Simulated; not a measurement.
Consider TiS3 (space group P2_1/m, No. 11; a = 4.903 Å, b = 3.373 Å, c = 8.682 Å, α = γ = 90.00°, β = 97.21°; layered, stacked along the Cartesian z axis).

Levels (PAW): PBE-D3(BJ) (420 eV, spin-orbit coupling left out); PBE+SOC (420 eV, noncollinear with spin-orbit coupling).

The geometry is relaxed with PBE-D3(BJ).

| Property | Value |
|---|---|
| PBE-D3(BJ) gap character | indirect, k = (0.143, 0, 0) in the run's primitive reciprocal basis → B |
| PBE-D3(BJ) lowest conduction level above the VBM at special points | B 0.23 eV; Γ 0.38 eV; A 0.51 eV; Y₂ 0.53 eV |
| PBE-D3(BJ) smallest direct gap | 0.30 eV |

Question: Predict the gap character, lowest conduction level above the VBM at special points and smallest direct gap from PBE+SOC.

Answer: The gap character becomes indirect, Γ → B (PBE-D3(BJ): indirect, k = (0.143, 0, 0) in the run's primitive reciprocal basis → B); the lowest conduction level above the VBM at special points goes from B 0.23 eV; Γ 0.38 eV; A 0.51 eV; Y₂ 0.53 eV to B 0.23 eV; Γ 0.37 eV; A 0.50 eV; Y₂ 0.53 eV; the smallest direct gap falls by 0.01 eV to 0.29 eV.

Single points use the geometry relaxed with PBE-D3(BJ). The spin-orbit shifts are approximate. No phonon test of stability was made. The runs without spin-orbit coupling are not spin-polarised. The zero or small gap of TiS3 can change with the level of theory.
